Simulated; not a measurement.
Base system: InAs in the zinc blende structure (space group F-43m, No. 216).

```xyz
2
Lattice="0.0000 3.0932 3.0932 3.0932 0.0000 3.0932 3.0932 3.0932 0.0000" Properties=species:S:1:pos:R:3 pbc="T T T"
As     4.6397     4.6397     4.6397
In     0.0000     0.0000     0.0000
```

Cartesian axes are those of the cell as printed.

Computed with PBE, no spin-orbit coupling.

Strains are applied to the cell and any free atomic positions relax.

One change was made to it. Results:

| quantity | base | after |
|---|---|---|
| pressure | 0.0 GPa | 3.5 GPa |
| energy relative to the base (free energy F) | 0 meV/atom | +18 meV/atom |

Q: Which change produced these results?
A) isotropic strain +2.81 %
B) uniaxial strain ε_yy = −0.15 %
C) isotropic strain −2.03 %
D) uniaxial strain ε_xx = −0.96 %

A: C, isotropic strain −2.03 %. For comparison, the energy relative to the base in the other runs: uniaxial strain ε_yy = −0.15 % gives 0.0 meV/atom; uniaxial strain ε_xx = −0.96 % gives +0.6 meV/atom; isotropic strain +2.81 % gives +29 meV/atom.

The mesh was chosen for an insulator and is coarse for the gapless case. Whether these cells are dynamically stable was not tested. All final runs are without spin polarisation.
